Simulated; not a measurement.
(Zr,Nb)C: Nb₃ZrC₄

A 16-atom cell of (Zr,Nb)C started in the rock salt structure, site fractions Zr 0.250, Nb 0.750, short-range order -0.11 in the first shell of the mixed sites (0 is random, a negative value favours unlike neighbours), space group Cmmm at the end, an ordered arrangement that its symmetry holds.

The mixing enthalpy is taken against the end members in the rock salt type (the usual form of both ZrC and NbC), relaxed in the same cell and mesh.

The numbers are results of PBE (plane waves to 420 eV, PAW), not measurements. No spin–orbit coupling; the runs are not spin-polarised. Its k-point mesh 5×5×5, Fermi–Dirac width 0.05 eV.

```
Quantity                                                                                                Value
----------------------------------------------------------  -------------------------------------------------
volume per atom                                                                                      11.67 Å³
C–Nb bonds                                                       2.257 Å on average, from 2.231 to 2.270 (36)
C–Zr bonds                                                       2.302 Å on average, from 2.298 to 2.304 (12)
mixing enthalpy per site of the mixed sublattice                                                       -6 meV
departure of the mean lattice parameter from Vegard's line  under 0.15 %, inside the noise of the relaxations
```

```
CELL_PARAMETERS angstrom
     -0.00352     4.52932     4.53977
      4.53625     0.00000     4.53625
      4.53977     4.52932    -0.00352
ATOMIC_POSITIONS crystal
  Nb 0.00000 0.00000 0.00000
  Nb 0.00000 0.00000 0.50000
  Nb 0.00000 0.50000 0.00000
  Nb 0.00000 0.50000 0.50000
  Nb 0.50000 0.00000 0.00000
  Zr 0.50000 0.00000 0.50000
  Nb 0.50000 0.50000 0.00000
  Zr 0.50000 0.50000 0.50000
  C  0.24631 0.25369 0.24631
  C  0.24254 0.25000 0.75746
  C  0.24631 0.75369 0.24631
  C  0.24254 0.75000 0.75746
  C  0.75746 0.25000 0.24254
  C  0.75369 0.24631 0.75369
  C  0.75746 0.75000 0.24254
  C  0.75369 0.74631 0.75369
```
